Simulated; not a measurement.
# A computed series for WC: response to strain

The reference is WC (space group P-6m2, No. 187; a = 2.922 Å, c = 2.846 Å; relaxed with 0.1 eV smearing). Axes: x lies along a and z along c of the hexagonal cell.

Strains are applied to the cell and any free atomic positions relax; under biaxial strain the out-of-plane vector relaxes too; under stress the whole cell relaxes.

Method: PBE, PAW, cutoff 420 eV, without spin-orbit coupling.

Notes on the quantities. pressure: mean of the normal stresses, compression positive.

| variant | pressure | shortest interatomic distance | space group |
|---|---|---|---|
| base | 0.0 GPa | 2.207 Å | P-6m2 (No. 187) |
| biaxial strain −4.73 %, plane normal [001], relaxed out of plane | ? | 2.166 Å | P-6m2 (No. 187) |
| biaxial strain −0.37 %, plane normal [001], relaxed out of plane | 2.2 GPa | 2.204 Å | P-6m2 (No. 187) |
| biaxial strain +3.69 %, plane normal [001], relaxed out of plane | -18.0 GPa | 2.244 Å | P-6m2 (No. 187) |
| isotropic strain +1.07 % | -11.5 GPa | 2.231 Å | P-6m2 (No. 187) |
| isotropic strain +2.21 % | -22.0 GPa | 2.256 Å | P-6m2 (No. 187) |
| isotropic strain +3.26 % | -30.2 GPa | 2.279 Å | P-6m2 (No. 187) |
| uniaxial strain ε_xx = −0.44 % | ? | 2.203 Å | Amm2 (No. 38) |
| uniaxial stress, 1 GPa tension along z | – | 2.208 Å | P-6m2 (No. 187) |

**Question.** Complete the table.

**Answer.** 
- biaxial strain −4.73 %, plane normal [001], relaxed out of plane, pressure: 33.3 GPa
- uniaxial strain ε_xx = −0.44 %, pressure: 1.6 GPa

Stability under load was not tested beyond the relaxation. All final runs are without spin polarisation.
